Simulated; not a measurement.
A free linear chain of Sc atoms, stretched and compressed along its axis from its relaxed period of 5.850 Å, which holds two equally spaced atoms, atoms relaxed at each length.

The numbers are results of PBE (plane waves to 420 eV, PAW), not measurements. Mesh 1×1×54. Collinear spin, started with parallel moments, and moments remain. One-dimensional cell, images about 11 Å apart. A hypothetical model. It keeps the symmetry and period of its start, so it need not be a minimum against all distortions. Pairing along the axis, which can open a gap, is among the distortions not tried. Fermi–Dirac width 0.02 eV. Buckling under compression is shut out by symmetry and the short period. Energies are free energies at a Fermi–Dirac width of 0.02 eV, from the unstrained cell.

| strain (%) | energy (meV a period) | axial force (nN) |
|---|---|---|
| -3.0 | +21 | -0.40 |
| -1.5 | ___ | ___ |
| 0.0 | 0 | 0.00 |
| +1.5 | ___ | ___ |
| +3.0 | +19 | +0.33 |

Question: What belongs in the gaps?

Answer: 
- +1.5, energy (meV a period): +5
- +1.5, axial force (nN): +0.17
- -1.5, energy (meV a period): +5
- -1.5, axial force (nN): -0.19
